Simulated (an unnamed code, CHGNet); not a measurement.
# MgCl2 (R-3m, No. 166): equilibrium volume per atom by level of theory

No measured value is used here.

```tsv
level (code)	value (Å³/atom)
CHGNet 0.3.0	25.23
LDA (unnamed code)	20.94
PBE (unnamed code)	26.42
PBEsol (unnamed code)	…
PBE-D3(BJ) (unnamed code)	22.26
PBE-D4 (unnamed code)	…
r²SCAN-D4 (unnamed code)	…
r²SCAN+rVV10 (unnamed code)	22.14
HSE06 (unnamed code)	25.74
```

Problem. Some entries are withheld; supply them.

Solution. 
- PBEsol (unnamed code), value (Å³/atom): 23.94
- PBE-D4 (unnamed code), value (Å³/atom): 22.58
- r²SCAN-D4 (unnamed code), value (Å³/atom): 22.43

CHGNet 0.3.0, LDA, PBE, PBEsol, PBE-D3(BJ), PBE-D4, r²SCAN-D4, r²SCAN+rVV10, HSE06: the relaxation could not lower the start's symmetry, so the cell can be a saddle point above a distorted one. K meshes differ between the levels. The unnamed code's density-functional and Hartree–Fock values are scalar-relativistic unless marked +SOC, with PAW data made under PBE.

Machine-learned potentials (CHGNet 0.3.0) are trained on DFT data: a solid inside that data is no test of them.
